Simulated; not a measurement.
A calculation on tetragonal perovskite PbTiO3 returned elastic constant C11 170 GPa, elastic constant C44 32.7 GPa, Voigt–Reuss–Hill shear modulus 38.1 GPa.

For reference: elastic constant C11 237 GPa (measured, room temperature, not corrected to a static lattice; as tabulated in arXiv:0803.1729); elastic constant C44 69 GPa (measured, room temperature, not corrected to a static lattice; as tabulated in arXiv:0803.1729).

Problem. Which level of theory produced these numbers?
(A) LDA
(B) HSE06
(C) PBE
(D) PBEsol

Solution. C, PBE

The others give: PBEsol 239 GPa, 54.5 GPa, 41.2 GPa; HSE06 196 GPa, 43.0 GPa, 44.7 GPa; LDA 286 GPa, 61.7 GPa, 61.5 GPa.

Unless a cell is named, each level is at its own relaxed cell (HSE06 13.59, LDA 12.05, PBE 14.10, PBEsol 12.71 Å³/atom).

The program's density-functional and Hartree–Fock values are scalar-relativistic unless marked +SOC, with PAW data made under PBE.
